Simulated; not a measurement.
Pulling apart fcc Pd on a (210) plane

A periodic column of 14 atoms of fcc Pd on a (210) plane, 12.3 Å high with a cross-section of 17.39 Å², is opened rigidly by δ between two planes (Pd and Pd) that lie 0.88 Å apart in the crystal; no atom relaxes. E is the energy per area over the closed crystal. It reaches 3.38 J/m² at δ = 3.5 Å and 3.430 J/m² at 7 Å, which is taken as W, the work of separation into unrelaxed faces. Rose's binding relation, made for metals, has E = W·[1 - (1 + t)·exp(-t)] with t = δ/λ, so each row gives a t, and t should be a line through zero in δ. At large t a small error in W moves t much: 1 % in W is about 0.05 at t = 3. All values below come from PBE (plane waves to 420 eV, PAW). All rows share a 12×10×4 k mesh and Fermi-Dirac smearing of 0.1 eV (energies taken to zero smearing), without spin polarisation or spin-orbit coupling.

```
δ (Å)     t  E (J/m²)
-----  ----  --------
0.30   0.50     0.305
0.45   0.74     0.584
0.60   0.99     0.889
0.80   1.31     1.297
1.00   1.64     1.678
1.70      ?         ?
```

Task: Fit t against δ with a straight line, and predict the withheld value at δ = 1.70.

Result: With u = δ - 0.63, the rows have u = -0.33000, -0.18000, -0.03000, 0.17000, 0.37000. Means: u 0, t 1.036. About the means, the sum of products is 0.50160 and the sum of squares of u is 0.30800; the slope is their ratio. Least squares gives t = 1.036 + 1.629·u. Residuals (row less fit): 0.002, -0.003, 0.003, -0.003, 0.001; standard error 0.003 (degrees of freedom: 3). The slope gives λ = 0.61 Å, and the line's value at δ = 0 is 0.01, where the relation has zero. The relation's largest opening stress is W/(e·λ) = 3.430/(2.718 × 0.61) × 10 = 21 GPa; the steepest step between computed openings has 20 GPa. At the withheld row, u = 1.07000, so t = 1.036 + 1.629 × 1.07000 = 2.779. The calculation gives 2.84, 0.061 above the prediction (2.6 % of the range of t in the table). The row lies outside the fitted rows, so this is an extrapolation.

 Openings of 0.15, 1.3, 2.2 and 2.8 Å were run too and aren't shown. Only series are tabulated where E rises all the way to W of 0.6 J/m² or more and the shown t lie near a line through zero, so the table doesn't show how often the relation holds. Pd is near a magnetic instability, which these runs can't show.

In energy, the predicted t means E = 3.430 × [1 - (1 + 2.78)·exp(-2.78)] = 2.63 J/m², against 2.66 J/m² from the run.

Each row is one calculation, so residuals can be the form's limits or numerical noise.
